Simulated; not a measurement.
Output of an unnamed-code run (abridged):

```
WARN the atoms were moved onto the symmetric positions of the space group found under crystal.symmetry.tolerance 1.0e-5 (fractional …
WARN dft: RAYON_NUM_THREADS=1 ignored (pool sized by the plan → 1); use --threads N
Pseudopotentials: kind: paw
Pseudopotential: Cl, paw, valence charge 7
Pseudopotential: Na, paw, valence charge 9
Crystal: 8 atoms, lattice volume = 304.702 Å³
Basis set: ecut = 420 eV, 5981 PW (Γ), exchange–correlation on 54×80×288 points (8 copies of the dense FFT grid, shifted against one another)
Bands: 40, of which v1, the nominal top of the filled ones, is band 32 counted from 1 (31 counted from 0)
Symmetry: 16 space group operations
Space group: P4/nmm (ITA 129), of the structure as read, at distance tolerance 6.7e-5 Å
k-points: 10 of 36
Initial density: superposition of atomic densities (neutral atoms: chi_scale 0, normalization atom)
Initial wavefunctions: pseudopotential atomic-orbital guess
Eigensolver: davidson
Functional: x = pbe(κ = 0.804, μ = 0.2195149727645171), c = pbe(β = 0.06672455060314922)
SCF iter   1: F=—  HF=-10278.992658 eV  |F-HF|=—  |Δ(HF+E_count)|=         —  Δρ=2.20e-2  dr2=3.51e0  ethr=3.10e-3  ⟨swp⟩=11.6  Hψ=2012  notcnv=0
all-band conjugate gradients solve this SCF's bands
preconditioner: auto → Resta (q_TF=auto, 2.103 Å⁻¹)
SCF iter   2: F=—  HF=-10277.852328 eV  |F-HF|=—  |Δ(HF+E_count)|=    1.14e0  Δρ=8.01e-3  dr2=2.95e-1  ethr=3.10e-3  ⟨swp⟩=3.6  Hψ=742  notcnv=0  defer=21
SCF iter   3: F=—  HF=-10277.830730 eV  |F-HF|=—  |Δ(HF+E_count)|=   2.16e-2  Δρ=3.50e-3  dr2=3.66e-2  ethr=4.61e-4  ⟨swp⟩=4.1  Hψ=610  notcnv=0  defer=21
SCF iter   4: F=—  HF=-10277.837708 eV  |F-HF|=—  |Δ(HF+E_count)|=   6.98e-3  Δρ=3.46e-4  dr2=4.11e-4  ethr=5.72e-5  ⟨swp⟩=2.0  Hψ=578  notcnv=0  defer=23
SCF iter   5: F=—  HF=-10277.837850 eV  |F-HF|=—  |Δ(HF+E_count)|=   1.41e-4  Δρ=1.00e-4  dr2=3.58e-5  ethr=6.43e-7  ⟨swp⟩=2.4  Hψ=719  notcnv=0  defer=23
SCF iter   6: F=—  HF=-10277.837867 eV  |F-HF|=—  |Δ(HF+E_count)|=   1.73e-5  Δρ=3.17e-5  dr2=3.26e-6  ethr=5.60e-8  ⟨swp⟩=2.0  Hψ=678  notcnv=0  defer=23
SCF iter   7: F=—  HF=-10277.837870 eV  |F-HF|=—  |Δ(HF+E_count)|=   2.64e-6  Δρ=8.68e-6  dr2=4.01e-7  ethr=5.10e-9  ⟨swp⟩=2.1  Hψ=565  notcnv=0  defer=23
SCF iter   8: F=-10277.837870 eV  HF=-10277.837870 eV  |F-HF|=3.27e-11  |Δ(HF+E_count)|=   4.33e-8  Δρ=1.68e-6  dr2=8.84e-9  ethr=1.56e-10  ⟨swp⟩=16.0  Hψ=2203  notcnv=0
SCF 1 converged in 8 iterations: F = -10277.837870 eV  dr2 = 8.84e-9
SCF converged after 8 iterations
Free energy (F): -10277.837870 eV
Harris-Foulkes:  -10277.837870 eV  (|F-HF|=3.27e-11)
Internal energy: -10277.837870 eV  (E = F + TS)
E sigma→0 (E₀):  -10277.837870 eV
Fermi energy:    0.677672 eV
--- Per-component energies (eV) ---
  E_band       = -1136.495772
  E_kinetic    = 1070.797683
  E_local      = -24818.263574  (includes V_loc(G=0)·N_el)
  E_nonlocal   = 1238.478400
  E_hartree    = 11220.626745
  E_xc         = -582.887991
  E_vxc        = -662.690119  (∫ρ·V_xc dr)
  E_paw        = -3809.974569  (= ΣΔE_a)
  E_vpaw       = -406.077045  (= ΣTr[D̂ρ^β])
  E_aug_tail   = 0.000547  (compensation charges beyond the density's cutoff)
  E_ewald      = 5403.384889
  E_smearing   = -0.000000  (= −TS)
  E_closure    = 0.000000  (closes the sum)
  Σ components = -10277.837870   (vs F -10277.837870, Δ=0.00e0)
--- Forces (eV/Å), atoms counted from 1 ---
  atom   1  Cl     0.00000000     0.00000000    -0.00722360
  atom   2  Cl     0.00000000     0.00000000    -0.26685638
  atom   3  Cl     0.00000000     0.00000000     0.26685638
  atom   4  Cl     0.00000000     0.00000000     0.00722360
  atom   5  Na     0.00000000     0.00000000    -0.00890866
  atom   6  Na     0.00000000     0.00000000     0.07727100
  atom   7  Na     0.00000000     0.00000000    -0.07727100
  atom   8  Na     0.00000000     0.00000000     0.00890866
  max |Σ_I F_I| component: 1.21e-17 eV/Å
--- Stress (GPa, compression-positive) ---
        1.399133       0.000000       0.000000
        0.000000       1.399133       0.000000
        0.000000       0.000000       0.859188
  P = ⅓ Tr σ = 1.2192 GPa (12.192 kbar)
  The stress holds the Pulay correction. Without it, at fixed plane waves, as pw.x and ABINIT print it: P = 1.2158 GPa
--- Band table (eV; the first three rows and the last of 10) ---
  k-point 0: bands = ["-51.0669", "-51.0669", "-50.6951", "-50.6943", "-23.0150", "-23.0149", "-22.9690", "-22.9690", "-22.9690", "-22.9690", "-22.6294", "-22.6160", "-22.6158", "-22.6158", "-22.6107", "-22.6107", "-14.7014", "-14.5596", "-14.4132", [...]
  k-point 1: bands = ["-51.0668", "-51.0668", "-50.6949", "-50.6943", "-23.0146", "-23.0146", "-22.9750", "-22.9750", "-22.9683", "-22.9683", "-22.6296", "-22.6241", "-22.6158", "-22.6147", "-22.6140", "-22.6103", "-14.6372", "-14.5081", "-14.3784", [...]
  k-point 2: bands = ["-51.0666", "-51.0666", "-50.6945", "-50.6942", "-23.0139", "-23.0139", "-22.9869", "-22.9869", "-22.9668", "-22.9668", "-22.6362", "-22.6358", "-22.6197", "-22.6150", "-22.6123", "-22.6098", "-14.4873", "-14.3968", "-14.3136", [...]
  k-point 9: bands = ["-51.0660", "-51.0660", "-50.6938", "-50.6938", "-23.0120", "-23.0120", "-22.9834", "-22.9834", "-22.9834", "-22.9834", "-22.6320", "-22.6320", "-22.6243", "-22.6243", "-22.6197", "-22.6197", "-14.2794", "-14.2794", "-14.2150", [...]
```

The structure:

```
CELL_PARAMETERS angstrom
      3.86645     0.00000     0.00000
     -3.86645     3.86645     0.00000
      0.00000     0.00000    20.38220
ATOMIC_POSITIONS crystal
  Cl 0.00000 0.50000 0.43146
  Cl 0.00000 0.00000 0.29437
  Cl 0.00000 0.50000 0.70562
  Cl 0.00000 0.00000 0.56854
  Na 0.00000 0.00000 0.43146
  Na 0.00000 0.50000 0.29437
  Na 0.00000 0.00000 0.70562
  Na 0.00000 0.50000 0.56854
```

### Question
What input produced this log?

### Answer
Other spellings and defaults could give the same log, and not every line can be read from it. The input that was run (DFT, PBE, plane waves, PAW files):

Unnamed-code input:
```yaml
crystal:
  lattice:
    - [3.866450, 0.000000, 0.000000]
    - [-3.866450, 3.866450, 0.000000]
    - [0.000000, 0.000000, 20.382200]
  atoms:
    - { symbol: Cl, position: [0.000000, 0.500000, 0.431460] }
    - { symbol: Cl, position: [0.000000, 0.000000, 0.294375] }
    - { symbol: Cl, position: [0.000000, 0.500000, 0.705625] }
    - { symbol: Cl, position: [0.000000, 0.000000, 0.568545] }
    - { symbol: Na, position: [0.000000, 0.000000, 0.431460] }
    - { symbol: Na, position: [0.000000, 0.500000, 0.294375] }
    - { symbol: Na, position: [0.000000, 0.000000, 0.705625] }
    - { symbol: Na, position: [0.000000, 0.500000, 0.568545] }
basis:
  ecutwfc: 420.0
kpoints:
  mp_grid: { grid: [6, 6, 1] }
hamiltonian:
  xc: pbe
  pseudopotentials: { paw: { folder: ./paw }, kind: paw }
scf:
  occupations: { method: fermi_dirac, width: 0.1 }
output:
  forces: true
  eigenvalues: true
  stress: true
```

The starting cell comes from a database of computed structures (which also holds hypothetical and non-ambient phases and stackings), without a prior relaxation at this level. The slab is cut from that crystal, and its faces are unrelaxed. Its lattice was rescaled in the plane by a random factor within 2.5 % of one. Spin polarisation is off, though cut faces can carry moments; a gap of a slab can lie between surface states.

The unnamed code is a program for electronic structure.
